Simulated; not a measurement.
Consider the following.

```
CELL_PARAMETERS angstrom
      4.24232     0.00000     0.00000
      0.00000     4.91169     0.00000
      0.00000     0.00000     8.48878
ATOMIC_POSITIONS crystal
  Te 0.85384 0.02454 0.10114
  Te 0.64616 0.97546 0.60114
  Te 0.35384 0.47546 0.89886
  Te 0.14616 0.52454 0.39886
  O  0.27602 0.14088 0.04040
  O  0.22398 0.85912 0.54040
  O  0.77602 0.35912 0.95960
  O  0.72398 0.64088 0.45960
  O  0.68755 0.77504 0.78725
  O  0.81245 0.22496 0.28725
  O  0.18755 0.72496 0.21275
  O  0.31245 0.27504 0.71275
```

No spin polarisation.

Level of theory: Kohn–Sham DFT with the PBEsol functional, run with PAW and 420 eV plane waves, spin-orbit coupling left out. Γ-centred 6×6×3 mesh, Fermi–Dirac width 0.05 eV.

Task: Predict the smallest direct gap, gap character, band gap and electron mass.

Result: 
```json
{
 "smallest_direct_gap": "3.08 eV",
 "gap_character": "indirect, Γ–X (50 % along) → k = (1/3, 1/3, 0) in the run's primitive reciprocal basis",
 "band_gap": "2.96 eV",
 "electron_mass": "0.39 mₑ along a, 0.84 mₑ along b, 0.90 mₑ along c (off the special points)"
}
```

With Te present, leaving out spin-orbit coupling can change the band edges. Load acts through the strain it causes; cell and atoms are relaxed under it. Band edges and gaps are the extremes over the mesh and the symmetry lines. The conduction-band edge is a mesh point, so the true minimum may lie beside it and the gaps be somewhat smaller; the electron masses are curvatures at that mesh point. Effective masses come from finite differences of ±0.01 Å⁻¹. Stability against distortions was not tested. The cell was made from TeO₂ (space group P2_12_12_1, No. 19) by this change: pressure 0.7 GPa.
